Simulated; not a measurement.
Start from KNbO₃ in the cubic perovskite structure (space group Pm-3m, No. 221; a = 3.986 Å). Axes: x, y, z lie along the cube axes.

Method: PBEsol, PAW, 420 eV (no spin-orbit coupling).

Before the change:

Band gap: 1.53 eV
Shortest interatomic distance: 1.993 Å

One thing is altered: uniaxial stress, 1 GPa tension along x; all other stress components relax to zero.

Predict the new energy relative to the base.

The energy is nearly the same.

What does the calculation give for the strain response after the change?

The strain response (xx, yy, zz) comes out as (+0.26, −0.04, −0.04) %.

What does the calculation give for the band gap after the change?

The band gap stays essentially unchanged (1.53 eV against 1.52 eV).

What happens to the shortest interatomic distance?

The shortest interatomic distance hardly moves (1.993 Å against 1.992 Å).

Stability under load was not tested beyond the relaxation. Many cubic perovskites are stable only at high temperature; tilts and polar distortions were not tested. This is not the structure that KNbO3 has at room temperature and ambient pressure.
